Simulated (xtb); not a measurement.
xtb 6.7.1, GFN2-xTB: Zr(NEtMe)2(H)2 (CC[N](C)[ZrH2][N](C)CC), 27 atoms. The geometry is a generated start, not checked to be a minimum at this level.

```
Item                                                                                                           Result
------------------------  -------------------------------------------------------------------------------------------
method                                                                                                       GFN2-xTB
--acc                                                                                                     1 (default)
--etemp (K)                                                                                             300 (default)
detailed input (--input)  none: ANC optimiser, Lindh (1995) Hessian, microcycle=20, maxdispl=1.0, hlow=0.01 (default)
basis functions                                                                                                    60
valence electrons                                                                                                  56
```

```xyz
27

Zr    -1.2559    -0.0633    -0.9797
N      0.6970    -0.7000    -0.8994
C      0.8027    -1.9544    -0.1672
C      1.2007    -0.8496    -2.2578
C      2.7316    -0.9982    -2.3125
H      1.8504    -2.1884     0.0777
H      0.3963    -2.8103    -0.7477
H      0.2487    -1.8714     0.7804
H      0.7397    -1.7371    -2.7634
H      0.9311     0.0640    -2.8197
H      3.0439    -1.9478    -1.8849
H      3.0815    -0.9515    -3.3409
H      3.1871    -0.1900    -1.7438
N     -1.3848     1.0638     0.7123
C     -2.7046     0.9856     1.3197
C     -0.3224     0.9454     1.6952
C     -0.1217     2.2389     2.5040
H     -2.9165     1.8673     1.9455
H     -2.8099     0.0874     1.9659
H     -3.4705     0.9496     0.5250
H     -0.5245     0.1122     2.4068
H      0.6117     0.7368     1.1445
H     -0.9676     2.4191     3.1635
H      0.7797     2.1736     3.1076
H     -0.0292     3.0749     1.8138
H     -2.3004    -1.5651    -0.8783
H     -1.4938     1.1082    -2.3667
```

Charge 0 and multiplicity 1 are set for this test and not shown to be the ground state.

The structure is relaxed from this start with --opt LEVEL for the levels crude, sloppy, loose, lax, normal, tight, vtight, extreme, once each. Up to the end of the extreme run atoms move by at most 1.9 Å along an axis.

Problem. Choose the cheapest level whose final energy lies within 20 meV of that of extreme.

Solution. vtight: 137 cycles against 143, ending 0.0084 meV above.

```csv
level,cycles,energy above the extreme run (meV),gradient norm (eV/Å)
crude,1,200,0.10
sloppy,1,200,0.10
loose,1,200,0.10
lax,1,200,0.10
normal,34,150,0.015
tight,68,150,0.0045
vtight,137,under 0.01,0.0071
extreme,143,—,0.0013
```
